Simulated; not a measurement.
Start from Ge in the diamond structure (space group Fd-3m, No. 227; a = 5.700 Å).

Now apply this change: cell and atoms relaxed at P = 3 GPa.

Levels (PAW): PBE-D3(BJ) (420 eV, scalar-relativistic without spin-orbit coupling); HSE06 (420 eV, scalar-relativistic without spin-orbit coupling); PBE+SOC (420 eV, with spin-orbit coupling); HSE06+SOC (420 eV, spin-orbit coupling included).

One geometry, relaxed with PBE-D3(BJ), under each level:

The valence-band top lists the three highest levels at Γ (Kramers pairs under SOC), from the VBM.

```tsv
level	band gap	lowest conduction level above the VBM at special points	valence-band top at Γ
PBE-D3(BJ)	0.22 eV	Γ 0.22 eV; L 0.24 eV; X 0.72 eV	0.00, 0.00, 0.00 eV
HSE06	…	…	–
PBE+SOC	0.12 eV	Γ 0.12 eV; L 0.15 eV; X 0.63 eV; U 1.05 eV	0.00, 0.00, -0.30 eV
HSE06+SOC	0.78 eV	Γ 0.98 eV; L 0.78 eV; X 1.13 eV	0.00, 0.00, -0.32 eV
```

Task: Give the withheld HSE06 results.

Result: 
- HSE06, band gap: 0.88 eV
- HSE06, lowest conduction level above the VBM at special points: Γ 1.09 eV; L 0.88 eV; X 1.24 eV

Some levels are single points on a geometry relaxed with another level. Differences between runs with and without spin-orbit coupling are approximate. Relaxations can't break the symmetry they start with, and stability was not tested. The base started in C2/m and relaxed to Fd-3m at this level. A zero or small gap at this level can be the functional's error rather than a property of the material.
